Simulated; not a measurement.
The parent structure is SrCl$_{2}$ in the fluorite structure (space group Fm-3m, No. 225; a = 6.908 Å). Axes: x, y, z lie along the cube axes.

All numbers come from PBEsol/PAW, without spin-orbit coupling.

Strains are applied to the cell and any free atomic positions relax.

One change was made to it. Results:

| quantity | base | after |
|---|---|---|
| energy relative to the base (free energy F) | 0 meV/atom | +0.2 meV/atom |
| pressure (mean of the normal stresses, compression positive) | 0.00 GPa | -0.19 GPa |

Question: Which change produced these results?
A. uniaxial strain ε_zz = −2.50 %
B. uniaxial strain ε_zz = +0.50 %
C. uniaxial strain ε_zz = +3.00 %
D. uniaxial strain ε_zz = +2.50 %

Answer: B, uniaxial strain ε_zz = +0.50 %. For comparison, the energy relative to the base in the other runs: uniaxial strain ε_zz = +2.50 % gives +3.7 meV/atom; uniaxial strain ε_zz = −2.50 % gives +4.1 meV/atom; uniaxial strain ε_zz = +3.00 % gives +5.3 meV/atom.

No phonon test of stability was made.
